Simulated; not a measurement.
Start from ScCuO2 (space group P6_3/mmc, No. 194; a = 3.203 Å, c = 11.284 Å). Axes: x lies along a and z along c of the hexagonal cell.

Calculations: PBEsol/PAW, no spin-orbit coupling.

Base values:

```
Item                   Value
-------------------  -------
Smallest direct gap  2.33 eV
Band gap             2.33 eV
```

The change: uniaxial strain ε_xx = −1.50 %, all other strain components held at zero, atoms relaxed at fixed cell.

### Question
What happens to the energy relative to the base?

### Answer
The energy rises by 2.0 meV/atom.

### Question
Estimate the effect on the smallest direct gap.

### Answer
The smallest direct gap falls by 0.02 eV to 2.31 eV.

### Question
Predict the new band gap.

### Answer
The band gap decreases by 0.064 eV to 2.26 eV.

Stability against distortions was not tested. No Hubbard U is applied. The final runs are not spin-polarised.
